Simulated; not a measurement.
## A self-consistent single point of the (001) slab of SiNi (cut from a parent of space group no. 62; 8 atoms in the cell) with the unnamed code

Computed with PBE (plane waves, PAW; the unnamed code).

Input:

Unnamed-code input:
```yaml
crystal:
  lattice:
    - [3.32130000, 0.00000000, 0.00000000]
    - [0.00000000, 5.14154000, 0.00000000]
    - [0.00000000, 0.00000000, 16.65270000]
  atoms:
    - { symbol: Si, position: [0.73536700, 0.81943600, 0.53038700] }
    - { symbol: Si, position: [0.25541800, 0.17288400, 0.47395200] }
    - { symbol: Si, position: [0.23350000, 0.66337900, 0.35556100] }
    - { symbol: Si, position: [0.74258600, 0.31782500, 0.64300600] }
    - { symbol: Ni, position: [0.27285600, 0.50947800, 0.56056400] }
    - { symbol: Ni, position: [0.74715400, 0.49718900, 0.43585500] }
    - { symbol: Ni, position: [0.74193300, 1.00609300, 0.39478000] }
    - { symbol: Ni, position: [0.27118600, 0.01371600, 0.60590200] }
kpoints:
  mp_grid: { grid: [10, 7, 1] }
hamiltonian:
  xc: pbe
  pseudopotentials: { kind: paw }
scf:
  occupations: { method: cold, width: 0.272 eV }
output:
  forces: true
  eigenvalues: true
  stress: true
```

The program printed (abridged):

```
WARN basis.ecutwfc = 420 eV, the default
Pseudopotentials: kind: paw
Pseudopotential: Si, paw, valence charge 4
Pseudopotential: Ni, paw, valence charge 18
Crystal: 8 atoms, lattice volume = 284.371 Å³
Basis set: ecut = 420 eV, 5601 PW (Γ), exchange–correlation on 48×72×240 points (8 copies of the dense FFT grid, shifted against one another)
Bands: 53, of which v1, the nominal top of the filled ones, is band 44 counted from 1 (43 counted from 0)
Symmetry: 1 space group operations
Space group: P1 (ITA 1), of the structure as read, at distance tolerance 6.6e-5 Å
k-points: 36 of 70 (time reversal used)
Initial density: superposition of atomic densities (neutral atoms: chi_scale 0, normalization atom), corrected by the library's trained network
Initial wavefunctions: pseudopotential atomic-orbital guess
Eigensolver: davidson
Functional: x = pbe(κ = 0.804, μ = 0.2195149727645171), c = pbe(β = 0.06672455060314922)
SCF iter   1: F=—  HF=-25901.694372 eV  |F-HF|=—  |Δ(HF+E_count)|=         —  Δρ=6.77e-3  dr2=1.72e-1  ethr=1.77e-3  ⟨swp⟩=8.7  Hψ=8821  notcnv=0
all-band conjugate gradients solve this SCF's bands
preconditioner: auto → LDOS
SCF iter   2: F=—  HF=-25901.684526 eV  |F-HF|=—  |Δ(HF+E_count)|=   9.85e-3  S|Δr|=    0.00e0  Δρ=5.53e-3  dr2=5.56e-2  ethr=1.96e-4  ⟨swp⟩=2.6  Hψ=3182  notcnv=0  defer=16
SCF iter   3: F=—  HF=-25901.687070 eV  |F-HF|=—  |Δ(HF+E_count)|=   2.54e-3  S|Δr|=    0.00e0  Δρ=4.86e-3  dr2=4.37e-2  ethr=6.32e-5  ⟨swp⟩=2.0  Hψ=2804  notcnv=0  defer=16
SCF iter   4: F=—  HF=-25901.683731 eV  |F-HF|=—  |Δ(HF+E_count)|=   3.34e-3  S|Δr|=    0.00e0  Δρ=1.80e-3  dr2=6.12e-3  ethr=4.96e-5  ⟨swp⟩=1.2  Hψ=2027  notcnv=0  defer=16
SCF iter   5: F=—  HF=-25901.683079 eV  |F-HF|=—  |Δ(HF+E_count)|=   6.52e-4  S|Δr|=    0.00e0  Δρ=4.59e-4  dr2=3.79e-4  ethr=6.96e-6  ⟨swp⟩=2.1  Hψ=2783  notcnv=0  defer=16
SCF iter   6: F=—  HF=-25901.683113 eV  |F-HF|=—  |Δ(HF+E_count)|=   3.33e-5  S|Δr|=    0.00e0  Δρ=1.03e-4  dr2=3.14e-5  ethr=4.30e-7  ⟨swp⟩=2.1  Hψ=3125  notcnv=0  defer=16
SCF iter   7: F=—  HF=-25901.683165 eV  |F-HF|=—  |Δ(HF+E_count)|=   5.20e-5  S|Δr|=    0.00e0  Δρ=4.61e-5  dr2=6.45e-6  ethr=3.57e-8  ⟨swp⟩=2.0  Hψ=2806  notcnv=0  defer=3
SCF iter   8: F=—  HF=-25901.683167 eV  |F-HF|=—  |Δ(HF+E_count)|=   2.65e-6  S|Δr|=    0.00e0  Δρ=2.15e-5  dr2=9.82e-7  ethr=7.33e-9  ⟨swp⟩=2.2  Hψ=2753  notcnv=0  defer=3
SCF iter   9: F=—  HF=-25901.683168 eV  |F-HF|=—  |Δ(HF+E_count)|=   4.19e-7  S|Δr|=    0.00e0  Δρ=1.17e-5  dr2=2.82e-7  ethr=1.12e-9  ⟨swp⟩=2.0  Hψ=2744  notcnv=0
SCF iter  10: F=-25901.683168 eV  HF=-25901.683168 eV  |F-HF|=4.68e-8  |Δ(HF+E_count)|=   2.83e-7  S|Δr|=    0.00e0  Δρ=3.36e-6  dr2=2.72e-8  ethr=1.14e-10  ⟨swp⟩=14.9  Hψ=9656  notcnv=0
SCF 1 converged in 10 iterations: F = -25901.683168 eV  dr2 = 2.72e-8
SCF converged after 10 iterations
Stability not checked (fill_not_monotonic)
Free energy (F): -25901.683168 eV
Harris-Foulkes:  -25901.683168 eV  (|F-HF|=4.68e-8)
Internal energy: -25901.705385 eV  (E = F + TS)
E sigma→0 (E₀):  -25901.690574 eV
Entropy (-TS):   0.022217 eV (2.777 meV/atom)
Fermi energy:    1.981129 eV
--- Per-component energies (eV) ---
  E_band       = -2368.315337
  E_kinetic    = 1296.953267
  E_local      = -70535.096975  (includes V_loc(G=0)·N_el)
  E_nonlocal   = 2650.073998
  E_hartree    = 33485.392567
  E_xc         = -559.217860
  E_vxc        = -623.134822  (∫ρ·V_xc dr)
  E_paw        = -8577.890120  (= ΣΔE_a)
  E_vpaw       = -2127.913231  (= ΣTr[D̂ρ^β])
  E_aug_tail   = 0.002149  (compensation charges beyond the density's cutoff)
  E_ewald      = 16338.077589
  E_smearing   = 0.022217  (= −TS)
  E_closure    = -0.000000  (closes the sum)
  Σ components = -25901.683168   (vs F -25901.683168, Δ=0.00e0)
--- Forces (eV/Å), atoms counted from 1 ---
  atom   1  Si     0.97259167    -0.10993297    -0.23533637
  atom   2  Si    -0.35372287     0.43198808    -0.47724863
  atom   3  Si     0.26423901     0.52808170     0.66567227
  atom   4  Si     0.44696635     0.03742817    -0.60877200
  atom   5  Ni    -0.70721637    -0.25711385     0.67653430
  atom   6  Ni    -0.04418676     0.06809624    -0.27610441
  atom   7  Ni     0.19991091    -1.01208910     0.44275582
  atom   8  Ni    -0.77858355     0.31356043    -0.18748337
  max |Σ_I F_I| component: 1.87e-5 eV/Å
--- Stress (GPa, compression-positive) ---
       -1.987618       0.040289      -0.740881
        0.040289      -2.141807       0.321291
       -0.740881       0.321292      -1.741286
  P = ⅓ Tr σ = -1.9569 GPa (-19.569 kbar)
  The stress holds the Pulay correction. Without it, at fixed plane waves, as pw.x and ABINIT print it: P = -1.9724 GPa
--- Band table (eV; the first three rows and the last of 36) ---
  k-point 0: bands = ["-101.4589", "-101.4105", "-101.3833", "-101.2681", "-61.9708", "-61.9263", "-61.8884", "-61.8318", "-61.8199", "-61.7984", "-61.7726", "-61.7591", "-61.7305", "-61.7209", "-61.7190", "-61.5340", "-9.8894", "-7.2952", [...]
  k-point 1: bands = ["-101.4589", "-101.4105", "-101.3833", "-101.2681", "-61.9703", "-61.9263", "-61.8886", "-61.8315", "-61.8197", "-61.7979", "-61.7734", "-61.7591", "-61.7308", "-61.7210", "-61.7190", "-61.5342", "-9.7921", "-7.2138", [...]
  k-point 2: bands = ["-101.4588", "-101.4106", "-101.3833", "-101.2681", "-61.9691", "-61.9262", "-61.8892", "-61.8306", "-61.8191", "-61.7966", "-61.7754", "-61.7590", "-61.7314", "-61.7214", "-61.7190", "-61.5347", "-9.5169", "-7.1687", [...]
  k-point 35: bands = ["-101.4587", "-101.4103", "-101.3833", "-101.2680", "-61.9680", "-61.9297", "-61.8897", "-61.8306", "-61.8249", "-61.7984", "-61.7785", "-61.7475", "-61.7389", "-61.7239", "-61.7193", "-61.5348", "-6.5558", "-6.2958", [...]
```

The run converged in 10 iterations.

The starting cell comes from a database of computed structures (which also holds hypothetical and non-ambient phases and stackings), without a prior relaxation at this level. The slab is cut from that crystal, and its faces are unrelaxed. Its atoms were displaced at random. Spin polarisation is off. Forces in this geometry exceed 1 eV/Å.

Cost on one core of a shared machine: roughly 60 s.
